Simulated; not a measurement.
Rock-salt LaSe, treated with PBE-D3(BJ) (PAW).

Numerical settings: plane-wave cutoff 520 eV, scalar-relativistic PAW data made under PBE.

Cell (relaxed at this level):

Space group Fm-3m (No. 225); a = 6.0345 Å, b = 6.0345 Å, c = 6.0345 Å, α = 90.00°, β = 90.00°, γ = 90.00°

```csv
atom,site,symmetry,x,y,z
La,4a,m-3m,0.0000,0.0000,0.0000
Se,4b,m-3m,0.5000,0.5000,0.5000
```
(The calculation used a cell of 2 atoms; values per cell refer to that cell.)

Problem. What does this level give for the bulk modulus B0 and pressure derivative B′ of the bulk modulus?

Solution. 
* **bulk modulus B0**: 74.8 GPa
* **pressure derivative B′ of the bulk modulus**: 4.6

Spin–orbit coupling is not included.

The computed numbers hold no vibrational or temperature effects.
